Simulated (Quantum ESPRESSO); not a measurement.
**Sensitivity of a calculation on Er (P6_3/mmc, 2 atoms in the cell) to its settings**

```
CELL_PARAMETERS angstrom
      3.56517     0.00000     0.00000
     -1.78259     3.08753     0.00000
      0.00000     0.00000     5.47117
ATOMIC_POSITIONS crystal
  Er 0.33333 0.66667 0.25000
  Er 0.66667 0.33333 0.75000
```
Moments meant for the start (each program seeds them in its own way; μB, in the order of the atoms Er Er): 3.0 3.0.

Base run A: Quantum ESPRESSO with PBE, SSSP 1.1.2 efficiency (PBE) pseudopotentials, self-consistent single point.

Its settings: ecutwfc = 50 Ry; ecutrho = 400 Ry; occupations = smearing; smearing = gaussian; degauss = 0.0099958 Ry; nspin = 2; potentials = {Er: Er.GGA-PBE-paw-v1.0.UPF}; K_POINTS = automatic 7 7 4 0 0 0; conv_thr = 1e-10 Ry; mixing_beta = 0.3.

The starting cell comes from a database of computed structures (which also holds hypothetical and non-ambient phases and stackings), without a prior relaxation at this level. Its lattice was rescaled by a random factor within 2.5 % of one. The magnetic order is the one reached from the typed start; others were not searched systematically. With U or open f shells several self-consistent states can exist. The f electrons are in the valence without U or exact exchange, which can misplace them near the Fermi level. Spin-orbit terms, which matter for f shells, are left out.

ΔF is the free energy per atom less that of run A. A dash stands where there is no value to compare (another energy zero or no entropy term, no result, no spin, no clean gap, or a mesh too coarse for one). Total energies depend on the potentials, the functional and any Hubbard or dispersion term, so they are compared only between runs that share all of them.

Run A gave: pressure (GPa) 1.90; size of the net moment (μB/atom) 2.21.

Runs:
- B: conv_thr: 1e-10 Ry → 7.3e-12 Ry
- C: ecutrho: 400 Ry → 150 Ry
- D: degauss: 0.0099958 Ry → 0.0036749 Ry
- E: nbnd: default → 54
- F: parallel starting moments (0.75 0.75 μB)
- G: input_dft: default → pbesol; vdw_corr: default → grimme-d3; dftd3_version: default → 4; dftd3_threebody: default → true [PBEsol-D3(BJ) with three-body term]
- H: conv_thr: 1e-10 Ry → 1e-05 Ry
- I: tot_magnetization: default → 5

Question: What does run D change against A?

Answer: The free energy drops by 89.1 meV/atom, the pressure goes from 1.90 to 2.07 GPa and the size of the net moment hardly changes (2.21 to 2.19 μB/atom). The drop is not an effect of the smearing itself: narrower Gaussian smearing raises the free energy of a given state. Run D has settled in another, lower electronic state than A.

Question: What does run H change against A?

Answer: The free energy is nearly the same (within 1 meV/atom), the pressure goes from 1.90 to 7.10 GPa and the size of the net moment moves little (2.21 to 2.23 μB/atom).

Run F lost its moments and ended non-magnetic. Run I ends below A although its total moment is held fixed, which also shows that A is not the lowest state at this level.

```csv
run,ΔF (meV/atom),pressure (GPa),size of the net moment (μB/atom)
A,0.00,1.90,2.21
B,0.00,1.93,2.21
C,-0.89,1.91,2.21
D,-89.1,2.07,2.19
E,0.00,1.91,2.21
F,661.0,2.50,0.01
G,–,-2.56,2.23
H,-0.12,7.10,2.23
I,-136.7,2.23,2.50
```
